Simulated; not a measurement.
**The (10-10) surface of hcp Re in its 1x1 cell, outermost plane spacing 0.80 Å in the ideal cut**

The numbers are results of PBE (plane waves to 420 eV, PAW), not measurements.

Set-up: 10 atoms, 10.4 Å thick at the start (thin: gaps and levels are the slab's own); mesh 13x9x1; 0.1 eV smearing; dipole correction on; all atoms relaxed; symmetry of the start imposed; no spin, no spin-orbit, no U.

surface energy (mean of both faces): 181 meV/Å²
surface energy before relaxation: 3.02 J/m²
work function of the top face: 4.70 eV
energy released by relaxation: 0.19 eV
cost: around 5 core-minutes (rough)
